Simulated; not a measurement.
WTe₂ (P-3m1, No. 164, 12 atoms in the cell; start mp-1028586; a measured phase of this formula has another space group) was calculated with PBEsol (PAW).

Numerical settings: plane-wave cutoff 520 eV, 12×12×1 k mesh (along the axes of the cell as run), Fermi–Dirac smearing 0.01 eV, no spin polarisation, scalar-relativistic PAW data made under PBE.

Cell (relaxed at this level):

```
CELL_PARAMETERS angstrom
      3.49634     0.00000     0.00000
     -1.74817     3.02792     0.00000
      0.00000     0.00000    37.89431
ATOMIC_POSITIONS crystal
  Te 0.33333 0.66667 0.95504
  Te 0.66667 0.33333 0.04496
  Te 0.33333 0.66667 0.32593
  Te 0.66667 0.33333 0.67407
  Te 0.66667 0.33333 0.76970
  Te 0.33333 0.66667 0.23030
  Te 0.66667 0.33333 0.14067
  Te 0.33333 0.66667 0.85933
  W  0.33333 0.66667 0.72183
  W  0.66667 0.33333 0.27817
  W  0.33333 0.66667 0.09281
  W  0.66667 0.33333 0.90719
```

Task: Predict the band gap and Γ–Γ gap.

Result: 
- band gap: 0.94 eV (on the SCF k mesh)
- Γ–Γ gap: 3.15 eV

Note: the relaxation could not lower the start's symmetry, so the cell can be a saddle point above a distorted one; the cell is a hypothetical film of four trigonal-prismatic WTe₂ layers with vacuum between its periodic images, not a bulk crystal, and the level has no dispersion term, so the layer spacing can rest on weak binding.

Spin–orbit coupling is not included; with these elements it can move the gap by several tenths of an eV or more.

The computed numbers hold no vibrational or temperature effects.

Computing time: around 11 core-minutes (rough).

A start named mp-… is a Materials Project structure, which need not be a measured phase.
